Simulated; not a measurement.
**Stackings of Sc-slab on MoSe2**

Shifts are of the upper layer in fractions of its own cell; each row is held in its registry by symmetry or ends near it. The vacuum step is the top level less the bottom one. Sheets (MoSe2 trigonal-prismatic (1H); layers strained to one cell).

The numbers are results of PBE+D3(BJ) (plane waves to 420 eV, PAW), not measurements. Spin–orbit coupling is left out; the runs are not spin-polarised. A dipole correction is on.

| registry and contact | space group | spacing (Å) | energy over the lowest (meV/Å²) | vacuum step (eV) |
|---|---|---|---|---|
| antiparallel, shifted by (1/3,2/3), started at 2.9 Å; facing atoms over hollows or bridges | P3m1 | 2.23 | 44.8 | -0.78 |
| antiparallel, shifted by (2/3,1/3), started at 2.9 Å; facing atoms over hollows or bridges | P3m1 | 1.98 | 0.0 | -0.58 |
| parallel, no shift, started at 2.9 Å; facing atoms over hollows or bridges | P3m1 | 1.98 | 1.1 | -0.65 |
| parallel, shifted by (1/3,2/3), started at 2.9 Å; facing Sc atop Se | P3m1 | 2.74 | 56.0 | -0.76 |
